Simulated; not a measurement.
A computed series for KI: pressure series

Consider KI in the rock salt structure (space group Fm-3m, No. 225).

Space group Fm-3m (No. 225); a = 7.1813 Å, b = 7.1813 Å, c = 7.1813 Å, α = 90.00°, β = 90.00°, γ = 90.00°

| atom | site | symmetry | x | y | z |
|---|---|---|---|---|---|
| I | 4a | m-3m | 0.0000 | 0.0000 | 0.0000 |
| K | 4b | m-3m | 0.5000 | 0.5000 | 0.5000 |
(The calculation used a cell of 2 atoms; values per cell refer to that cell.)

Cell and atoms are relaxed at each pressure.

Levels (PAW): PBE (420 eV, without spin-orbit coupling); r2SCAN (500 eV, no SOC).

The base cell above is that of PBE; each level relaxes its own structures.

```json
[
 {"case": "pressure −1 GPa", "volume per atom, PBE": "52.71 Å³", "volume per atom, r2SCAN": "49.50 Å³"},
 {"case": "pressure 3 GPa", "volume per atom, PBE": "38.59 Å³", "volume per atom, r2SCAN": "37.93 Å³"},
 {"case": "pressure 7 GPa", "volume per atom, PBE": "33.89 Å³", "volume per atom, r2SCAN": "33.64 Å³"},
 {"case": "pressure 15 GPa", "volume per atom, PBE": "29.11 Å³", "volume per atom, r2SCAN": "29.12 Å³"},
 {"case": "pressure 30 GPa", "volume per atom, PBE": "24.68 Å³", "volume per atom, r2SCAN": "24.84 Å³"},
 {"case": "pressure 50 GPa", "volume per atom, PBE": "21.51 Å³", "volume per atom, r2SCAN": "21.73 Å³"},
 {"case": "pressure 75 GPa", "volume per atom, PBE": "19.11 Å³", "volume per atom, r2SCAN": "19.36 Å³"},
 {"case": "pressure 100 GPa", "volume per atom, PBE": "17.46 Å³", "volume per atom, r2SCAN": "17.73 Å³"}
]
```

The two levels differ by at most about 3.21 Å³. They put the cases in the same order.

Load acts through the strain it causes; cell and atoms are relaxed under it. Whether these cells are dynamically stable was not tested. Real KI changes to the CsCl structure under modest pressure, so the rows from 3 GPa up describe a hypothetical compressed rock salt phase. Competing high-pressure phases were not computed.
